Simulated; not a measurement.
Structures of equal composition on the (110) surface of germanium: Ga on one of 2 atoms of the third shell, no caps; Ga on one of 2 surface atoms, no caps; Ga on one of 2 atoms under the surface, no caps. The slabs share one bottom face, and each structure is named by its start. These are constructed structures in small cells; real faces may alloy, dewet or reconstruct in larger ones, and not all known structures of the face are among them. Slabs of 14 Ge and Ga atoms per cell, Fermi-Dirac smearing of 0.025 eV. Bottom of the slabs: built like the top, H on every dangling bond, free. Relaxed from the named starts with such symmetry as they have, on meshes of like density; energies extrapolated to zero smearing; no spin-orbit coupling, no U. Spin-polarised runs, if any, are marked in brackets, and their order is one that fits the cell; the others ran without spin. Where a second, spin-polarised start was run, the lower counts.

These are PBE (plane waves to 420 eV, PAW) values and carry that method's errors.

Task: Order them by energy per 1x1 cell (lowest first) at the level PBE.

Result: Ga on one of 2 surface atoms, no caps (0.000 eV [spin start, no net moment], no gap over 0.04 eV on the mesh), Ga on one of 2 atoms under the surface, no caps (0.206 eV (like top atoms buckled by 0.7 Å) [spin start, no net moment], no gap over 0.04 eV on the mesh), Ga on one of 2 atoms of the third shell, no caps (0.288 eV (like top atoms buckled by 0.8 Å) [spin start, no net moment], no gap over 0.04 eV on the mesh)
